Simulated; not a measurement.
Base system: GaN in the zinc blende structure (space group F-43m, No. 216).

```
GaN
1.0
    0.00000     2.24904     2.24904
    2.24904     0.00000     2.24904
    2.24904     2.24904     0.00000
Ga N
1 1
Direct
  0.00000   0.00000   0.00000
  0.25000   0.25000   0.25000
```

Cartesian axes are those of the cell as printed.

Level of theory: Kohn–Sham DFT with the PBEsol functional, run with PAW and 420 eV plane waves, no spin-orbit coupling.

Before the change:

The gap character is direct at Γ and the volume per atom is 11.38 Å³.

Now apply this change: tensile biaxial strain of 1.25 % in the plane normal to [111], as in epitaxy on a mismatched substrate; the out-of-plane cell vector and the atoms relax.

What does the calculation give for the gap character after the change?

The gap character stays direct at Γ.

Estimate the effect on the volume per atom.

The volume per atom rises by 0.22 Å³ (11.38 Å³ → 11.60 Å³).

No phonon test of stability was made. This is not the structure that GaN has at room temperature and ambient pressure. k-point labels follow each cell's own Brillouin zone.
